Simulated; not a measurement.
**SnSe2: stress against strain**

SnSe2 (1T layered, P-3m1, 25.570 Å³/atom at rest, c along z) under a strain ε along a direction in the basal plane (axis x), the other axes held. PBE-D3(BJ) in a plane-wave DFT program (PAW, default set), 420 eV, 10×10×6 Γ-centred mesh, Fermi-Dirac smearing 0.05 eV; ions are relaxed within the symmetry of each cell. Stress is positive for a compressed cell.

Here s stands for strain and y for stress xx.

```
strain (%)  stress xx (GPa)
----------  ---------------
-3.00                     ?
-1.50                  1.63
-1.00                  1.06
-0.50                  0.52
0.00                   0.00
0.50                  -0.51
1.00                  -0.99
1.50                  -1.46
```

Task: Fit y against s with a straight line, and predict the withheld value at s = -3.00.

Result: Means: s 0, y 0.036. About the means, the sum of products is -7.2000 and the sum of squares of s is 7.0000; the slope is their ratio. Least squares gives y = 0.036 - 1.0286·s. Residuals (row less fit): 0.051, -0.005, -0.030, -0.036, -0.032, 0.003, 0.047; standard error 0.040 (degrees of freedom: 5). The slope gives the elastic constant C11 = 103 ± 1.5 GPa. At the withheld row, y = 0.036 - 1.0286 × (-3.0) = 3.122 GPa. The calculation gives 3.44 GPa, 0.318 GPa above the prediction (6.5 % of the range of y in the table). The row lies outside the fitted rows, so this is an extrapolation. From the scatter of the fitted rows alone, a prediction at this place has a standard error of 0.063 GPa, so the miss is 5.0 times that.

One order more, fitted to all 13 runs of the series, follows each within 0.01, so the miss is the next term of a smooth law. Rows are the converged runs of the series near zero and its far end; series whose fitted rows scatter by over a few per cent of the range, as at a crossing or softening among them, aren't shown in this form. Most that stay on the fit to the last digits aren't either.
